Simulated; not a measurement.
Ba_Zr+V_O (metastable polar orthorhombic ZrO2 host)

Calculation: PBE, PAW (plane waves to 420 eV). A supercell of 96 sites (2×2×2 repeats of a cell of 12 atoms) was used; the energies come from a 2×2×2 shifted sampling of its zone. Sites at the start: the Zr site; O(1) 2.04 Å away. Finite-size correction: monopole term and site-potential alignment. Dielectric constants: PBE linear response of the host. A cell of this size leaves errors of a few tenths of an eV. Spin–orbit coupling is left out. Each state is the lowest found from its start.

Formation energies E_f are given with the Fermi level at the valence-band maximum. Chemical conditions: O-rich (Δμ(O) = 0.00 eV, Δμ(Zr) = -10.19 eV, Δμ(Ba) = -5.65 eV, bounded by BaO2 (I4/mmm); only phases computed here count, gases as isolated molecules at 0 K; BaZrO3 isn't among them, and would lower Δμ(Ba) and raise E_f). Reference phases: Ba: bcc Ba, O: O2 molecule in a box, Zr: hcp Zr.

The name describes the start; the neighbours show where the atoms ended.

Charges with a result: +2, +1, 0. Others weren't obtained, and one of them could lie lower, also by skipping a charge.

```
charge         moment (μB)  point group  largest move off a lattice site (Å)  neighbours of the last Ba atom of the defect at the end (Å)  image correction with alignment (eV)  E_f, O-rich (eV)
------  ------------------  -----------  -----------------------------------  -----------------------------------------------------------  ------------------------------------  ----------------
+2†     not spin-polarised            –                                 0.45       O 2.45, O 2.49, O 2.56, O 2.59, O 2.66, O 2.75, O 2.84                                  0.06                 –
+1†                    1.0            –                                 0.42       O 2.45, O 2.53, O 2.57, O 2.57, O 2.64, O 2.70, O 2.88                                  0.03                 –
0       not spin-polarised           C1                                 0.48       O 2.45, O 2.48, O 2.56, O 2.58, O 2.68, O 2.77, O 2.85                                  0.00              2.09
```

† Not settled in this cell, so no level is given: charge +2: a level filled in part, carriers not clearly localised, level within 0.1 eV of a band edge or past it; charge +1: level within 0.1 eV of a band edge or past it.

Point groups are those of the whole cell at tolerances of 0.03 and 0.1 Å ("near" where only the looser one holds); none is given for unsettled states.

Flagged in the runs: a host whose relaxation on this sampling wasn't shown to rest, a strain field that reaches the edge of the cell.

All states together cost roughly 5 core-hours.
